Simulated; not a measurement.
Take Mg2Si (space group Fm-3m, No. 225; a = 6.3397 Å) as the base. Axes: x, y, z lie along the cube axes.

The values are results of r2SCAN/PAW, without spin-orbit coupling, earlier PAW set, not measurements.

Before the change:

| Item | Result |
|---|---|
| Volume per atom | 21.23 Å³ |
| Pressure | 0.0 kbar |

Perturbation: compressive biaxial strain of 2.74 % in the plane normal to [111], as in epitaxy on a mismatched substrate; the out-of-plane cell vector and the atoms relax.

Predict the new volume per atom.

The volume per atom falls by 0.91 Å³ to 20.32 Å³.

Estimate the effect on the pressure.

The pressure (mean of the normal stresses, compression positive) goes from zero to 28.8 kbar.

No phonon test of stability was made.
